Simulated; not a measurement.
Consider the surface energy of the ScSi(010) slab, the mean of its two faces. Reaction: 6 ScSi (Cmcm) → cell A.

Cell A: a slab of ScSi (Cmcm) cut along (010), 12 atoms, rectangular cell of 4.00 × 3.67 Å (14.6 Å²), symmetry Pmma, 12.4 Å thick under 16 Å of vacuum, in-plane vectors held at the crystal's; planes from bottom to top: ScSi | Si | Sc × 2 | Si × 2 | Sc × 2 | Si | ScSi; all atoms within 0.5 Å of the crystal's sites, so no reconstruction; the host is a cell from a database of computed structures that this text hasn't matched to a measured one; spin state with PBE: run without spin, k-point mesh 8×8×1.
```xyz
12
Lattice="3.9951 0.0000 0.0000 0.0000 3.6669 0.0000 0.0000 0.0000 28.6724" Properties=species:S:1:pos:R:3 pbc="T T T"
Sc     1.9976     2.7502     8.1228
Sc     0.0000     2.7502    12.9603
Sc     1.9976     0.9167    10.7552
Si     0.0000     0.9167     8.5203
Si     0.0000     2.7502    10.1880
Si     1.9976     0.9167    13.5340
Sc     1.9976     2.7502    17.9172
Sc     0.0000     0.9167    15.7121
Sc     1.9976     0.9167    20.5496
Si     1.9976     2.7502    15.1384
Si     0.0000     0.9167    18.4844
Si     0.0000     2.7502    20.1521
```

Reference: ScSi (Cmcm), 4 atoms in the cell, a perfect crystal on lattice vectors that match the other cells'; this is a cell from a database of computed structures that this text hasn't matched to a measured one, k-point mesh 8×8×6 on the run's own vectors.

Plane-wave PAW calculations with the program, its default PAW set, cutoff 420 eV. The structures are at rest with PBE, within the held lattices. Neutral cells; Fermi-Dirac smearing of at most 0.05 eV in the solids, energies taken to zero width. A dispersion term (D3(BJ), or D4 for r2SCAN) was computed beside these levels and is taken off wherever the name lacks it. No zero-point or thermal terms. Cells are local rest points, mostly with their start's symmetry. Values are for these cell sizes.

Question: Predict the value from PBE.

Answer: 1.15 J/m², for 6 ScSi (Cmcm) → cell A.
